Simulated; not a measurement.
System: Ti vacancy in TiAl3 (I4/mmm) (neutral cell). Computed with PBE, PAW (plane waves to 420 eV).

Cell of 72 host sites held at the relaxed PBE lattice; a 2×2×2 k-point mesh shifted by half a step; Fermi-Dirac width 0.10 eV, spin-restricted; finite-size errors left in. Energies are static. Forms of the defect that were not tried may lie lower.

Barriers: single points on a 3×3×4 k-point mesh shifted by half a step at the bands' geometries (they differ from the bands' own by up to 0.09 eV, and are uncertain by about as much).

The step: Al moves across to the other sublattice, leaving an antisite beside a new vacancy. Atoms about the jump, Cartesian Å from the middle of the jump, before and after:

```tsv
atom	x0	y0	z0	x1	y1	z1
Al1	0.00	0.97	1.09	0.00	-0.97	-1.09
Al2	1.81	0.81	-1.10	1.95	0.95	-1.09
Al3	-1.81	0.81	-1.10	-1.95	0.95	-1.09
Al4	1.97	-1.00	1.09	1.93	-0.94	1.07
Al5	-1.97	-1.00	1.09	-1.93	-0.94	1.07
Al6	0.00	-2.96	1.09	0.00	-2.95	1.06
Al7	0.00	0.97	-3.28	0.00	0.98	-3.26
Ti8	0.00	2.85	-1.10	0.00	2.89	-1.12
```

Q: Give the saddle-point geometry and the barrier.

A: 
```
atom      x      y      z
----  -----  -----  -----
Al1    0.00  -0.27  -0.44
Al2    2.09   0.98  -1.15
Al3   -2.09   0.98  -1.15
Al4    2.04  -0.97   1.12
Al5   -2.04  -0.97   1.12
Al6    0.00  -2.91   1.06
Al7    0.00   0.95  -3.27
Ti8    0.00   2.79  -1.11
```
It lies 2.14 eV above the start and 0.29 eV above the end. The saddle point's order was not checked, and it lies on a symmetry element of the cell, where a band can be held.
